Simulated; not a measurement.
System: rock-salt YAs. Method: PBE (PAW).

Settings: plane-wave cutoff 500 eV, scalar-relativistic PAW data made under PBE.

Computed at the level's own relaxed cell.

**Question.** Give the computed equilibrium volume per atom and equilibrium lattice constant a.

**Answer.** 
- equilibrium volume per atom = 24.71 Å³/atom
- equilibrium lattice constant a = 5.825 Å

Static lattice: no zero-point or thermal effects.
